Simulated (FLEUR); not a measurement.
Checking a run of FLEUR on MgO (Fm-3m, 2 atoms in the cell). The aim is a self-consistent single point with DFT, LDA (Perdew-Zunger), all-electron FLAPW (FLEUR), scalar-relativistic valence.

Cell that was meant: a = 2.9656 Å, b = 2.9656 Å, c = 2.9656 Å, α = 60.00°, β = 60.00°, γ = 60.00°.

Part of the input:

```xml
   </cell>
   <atomSpecies>
      <species name="Magnesium (Mg)" element="Mg" atomicNumber="12">
         <mtSphere radius="1.07" gridPoints="685" logIncrement="0.016"/>
         <atomicCutoffs lmax="8" lnonsphr="6"/>
         <electronConfig flipSpins="F">
            <coreConfig>(1s1/2)</coreConfig>
[...]
         <lo type="SCLO" l="1" n="2" eDeriv="0"/>
      </species>
      <species name="Oxygen (O)" element="O" atomicNumber="8">
         <mtSphere radius="0.92" gridPoints="593" logIncrement="0.018"/>
         <atomicCutoffs lmax="6" lnonsphr="4"/>
         <electronConfig flipSpins="F">
            <coreConfig>(1s1/2)</coreConfig>
```

The program printed (abridged):

```
      Welcome to FLEUR        (www.flapw.de)
      MaX-Release 8.1          (www.max-centre.eu)

 ========== k-point set info ==========
 Selected k-point list: default-1
 k-point list type: mesh
 9 x 9 x 9
 Number of k points: 35

 ------------Calculation Setup---------------------------
           1           5           7          35
 Number of basis functions:          165
 Iteration:     1   Distance:      37.76603742 me/bohr^3
 Iteration:     2   Distance:      35.68618704 me/bohr^3
 Iteration:     3   Distance:       7.76044475 me/bohr^3
 Iteration:     4   Distance:       1.93317469 me/bohr^3
 Iteration:     5   Distance:       1.53426600 me/bohr^3
   [... 4 lines left out ...]
 Iteration:    10   Distance:       0.00067623 me/bohr^3
 Iteration:    11   Distance:       0.00006779 me/bohr^3
 Iteration:    12   Distance:       0.00001473 me/bohr^3
 Iteration:    13   Distance:       0.00000057 me/bohr^3
 Run finished successfully
 Stop message:
   Structural relaxation: Done

[file out, last iteration]
             iter=     14
[...]
          total density-effective poten   -4.1365395037E+02
          total charge density-energy d   -2.3574735721E+01
 Updated energy parameters for spin:           1
[...]
 fermi energy and band-weighting factors:

[...]
FERMIE:
          first approx. to ef    (T=0)  :   0.259660 htr   (energy of the highest occ. eigenvalue)
          number of occ. states  (T=0)  :        280
          first approx. to seigv (T=0)  : -11.537012 htr
          sum of weights of occ. states :   8.000000
          sum of semicore charge        :   0.000000 e
          fermi energy=   0.26374 har   work function=  -7.17683 ev
   [... lines left out ...]
          total moment                 =     0.00000
 Direct bandgap for spin            1 :   0.11488051821214235       Htr
 ---->    free energy=                      -273.3446196668 htr
   [... lines left out ...]
 ---->    total electron energy=            -273.3446196668 htr
 ***** TOTAL FORCES ON ATOMS *****
 TOTAL FORCE FOR ATOM TYPE=  1  X=  0.000   Y=  0.000   Z=  0.000
                       FX_TOT= 0.000000 FY_TOT= 0.000000 FZ_TOT= 0.000000
 TOTAL FORCE FOR ATOM TYPE=  2  X=  3.963   Y=  3.963   Z=  3.963
                       FX_TOT= 0.000000 FY_TOT= 0.000000 FZ_TOT= 0.000000
 Structural relaxation: Done
```

FLEUR gives forces in its relaxation mode, with a further iteration, so its stop message speaks of a relaxation.

Problem. Can these results be used? Check the input.

Solution. The run is not sound. The fault is muffin-tin spheres that are too small. Small spheres let core charge leak out and need a larger plane-wave cutoff. To fix it, use nearly touching spheres. The run converged in 13 iterations without an error; against the sound input the free energy goes up by 15.2 eV/atom and the gap on the mesh goes from 4.872 to 3.126 eV.

An input that runs soundly differs in these lines (not the only fix; some lines may just follow from the change or write a value another way):
```diff
-         <mtSphere radius="1.07" gridPoints="685" logIncrement="0.016"/>
+         <mtSphere radius="1.94" gridPoints="685" logIncrement="0.016"/>
-         <mtSphere radius="0.92" gridPoints="593" logIncrement="0.018"/>
+         <mtSphere radius="1.68" gridPoints="593" logIncrement="0.018"/>
```

With that input, the run converged in 14 iterations: free energy E − TS -7468.4888 eV; top of the valence band (on the code's own zero) 4.87 eV; gap on the k-point mesh 4.87 eV (DFT, LDA (Perdew-Zunger), all-electron FLAPW (FLEUR), scalar-relativistic valence).

On the sound input: the starting cell comes from a database of computed structures (which also holds hypothetical and non-ambient phases and stackings), without a prior relaxation at this level. Values depend on the basis (sphere radii, cutoffs, local orbitals), which need not be converged.
